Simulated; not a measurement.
**High-frequency dielectric constant of SiO2 (seifertite, the dense high-pressure form with six-coordinated Si; Pbcn, No. 60; cell taken from a computed entry) at several levels of theory**

No measured value is used here.

```csv
level (code),value,cell (Å³/atom)
LDA,3.50,7.52
PBEsol,3.55,7.71
r²SCAN,3.32,7.65
```

For crystals that are not cubic the mean over three axes is given.  LDA, PBEsol, r²SCAN: the relaxation kept the start's symmetry, and the phonons at Γ show no imaginary mode, so the cell is stable against small atomic displacements that repeat from cell to cell. Each level is taken at its own relaxed cell. Cutoffs and k meshes differ between the levels. The program's density-functional and Hartree–Fock values are scalar-relativistic unless marked +SOC, with PAW data made under PBE.

The program is a first-principles code.
